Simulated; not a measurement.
# F on the 1x1 (0001) surface of hexagonal WC (cut with top plane W), one in a 2x1 cell, started at the site 'bridge W-W (span 2.9 Å)'

Host crystal: hexagonal WC, a metal or without a clear band gap (PBE).

Method: PBE (plane waves to 420 eV, PAW).

Slab: 15 atoms, 8.4 Å thick at the start under the adsorbate (thin: gaps and levels are the slab's own); k 6x12x1, smearing 0.1 eV, dipole-corrected; 6 atoms held, the rest relaxed; start symmetry kept, larger cells not searched; no spin, no spin-orbit, no U, no dispersion correction. At the end it is bonded to 3 W. In PBE it is, or lies within 0.03 eV of, the lowest of the starts that converged.

```json
{
 "adsorption energy against ½ F2(g)": "-353 kJ/mol",
 "work_function_of_the_top_face": "4.10 eV",
 "change_of_the_work_function": "-0.79 eV",
 "change_of_the_step_from_the_bottom_to_the_top_vacuum_level_against_the_clean_slab": "-0.77 eV",
 "energy_released_by_relaxation": "0.40 eV",
 "height of the binding atom over the mean of the host atoms within 0.3 Å of the top one": "1.435 Å",
 "nearest_host_atoms_of_the_binding_atom": "three W at 2.23 to 2.24 Å (periodic images counted), C at 2.77 Å",
 "largest_move_of_a_host_atom": "0.04 Å",
 "note": "in the relaxation the adsorbate left its starting site by 0.9 Å",
 "cost": "roughly 9 core-minutes"
}
```

A negative adsorption energy means that the adsorbate is more stable on the surface than in its reference.
